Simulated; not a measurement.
Starting geometry of a relaxation of a model of amorphous silicon nitride (Si24N32), as a machine-learned potential (CHGNet) and a short ab initio anneal left it, thermal displacements included (the thermostat lags, so the frame can be far hotter than the set 300 K). It is a model cell: composition and starting density were chosen by hand, and all elements were melted together.

```
N4Si3
1.0
    8.46068     0.00000     0.00000
    0.00000     8.46068     0.00000
    0.00000     0.00000     8.46068
Si N
24 32
Direct
  0.52857   0.19941   0.83662
  0.47515   0.79806   0.96770
  0.90440   0.42437   0.55016
  0.51728   0.13576   0.10406
  0.53458   0.37341   0.57989
  0.40592   0.04409   0.57454
  0.40700   0.55183   0.78935
  0.46634   0.45657   0.22167
  0.56111   0.71482   0.46153
  0.73366   0.23672   0.32052
  0.30136   0.91647   0.26398
  0.18594   0.81281   0.72315
  0.97095   0.46099   0.18055
  0.68038   0.64301   0.07671
  0.05757   0.10701   0.69726
  0.87084   0.09629   0.93500
  0.20871   0.30466   0.91869
  0.81938   0.72038   0.75200
  0.21753   0.28246   0.41983
  0.01663   0.78266   0.06041
  0.06666   0.52537   0.85319
  0.14784   0.62817   0.37887
  0.97837   0.07313   0.25341
  0.73504   0.98559   0.57490
  0.18406   0.08262   0.30573
  0.59930   0.60933   0.28937
  0.23308   0.45236   0.77164
  0.54895   0.27392   0.25515
  0.91019   0.26520   0.20228
  0.89449   0.49905   0.73612
  0.27060   0.45247   0.31678
  0.13817   0.74423   0.53821
  0.11594   0.45180   0.03789
  0.71458   0.34662   0.49158
  0.47304   0.56447   0.59064
  0.97283   0.53495   0.36730
  0.44456   0.93535   0.12133
  0.66307   0.13031   0.96181
  0.86268   0.03251   0.73811
  0.16762   0.76593   0.20453
  0.93243   0.96072   0.08518
  0.71591   0.76997   0.56868
  0.88366   0.60255   0.05708
  0.47468   0.55488   0.03414
  0.57542   0.04605   0.68301
  0.53766   0.37979   0.78519
  0.79495   0.03899   0.36975
  0.36868   0.21238   0.99024
  0.24898   0.00772   0.69170
  0.67150   0.74585   0.90102
  0.43785   0.87072   0.42471
  0.04286   0.20031   0.87675
  0.35579   0.74615   0.83451
  0.38466   0.22767   0.51900
  0.03211   0.74703   0.83810
  0.04396   0.24709   0.52791
```

Computed with PBE, scalar-relativistic without spin-orbit coupling (plane waves to 420 eV, PAW). Sampling: one k-point at (1/4, 1/4, 1/4); Fermi-Dirac width 0.02 eV; no spin polarisation. The cell may change its volume, not its shape.

Bonds are counted up to Si-Si 2.60 Å, Si-N 2.06 Å, N-N 1.70 Å. Two cations that share two anions don't count as bonded, nor two that share one unless they lie closer than Si-Si 2.38 Å.

Q: What does the relaxation do?

A: The energy falls by 144 meV/atom in 7 steps, and the largest force component goes from 4.34 to 0.028 eV/Å. Self-consistency was reached. The volume changes by +0.4 %, to 607.9 Å³ (the energy change holds a step of up to some meV/atom where a fresh plane-wave basis is taken at the new cell). Stress components of up to 4.3 GPa stay. Mean coordination at one set of cut-offs (Si counts Si neighbours as well as N, by the bond rules above): Si 4.04 to 3.96, N 2.97 to 2.97. The fall for Si is an effect of the counting: one Si-Si pair (Si2-Si14) close to the 2.38 Å limit drops out, though its length hardly changes. A later run seeded with moments lost them.

Q: Which 6 atoms move most, and how (Å, apart from the cell's own change and a common shift)?

A: 
| atom | dx | dy | dz |
|---|---|---|---|
| N43 | -0.09 | 0.10 | 0.39 |
| N32 | 0.08 | -0.36 | 0.18 |
| N48 | 0.13 | -0.09 | -0.32 |
| N49 | -0.23 | -0.02 | -0.17 |
| N56 | 0.08 | 0.20 | 0.15 |
| N46 | 0.17 | 0.06 | -0.18 |
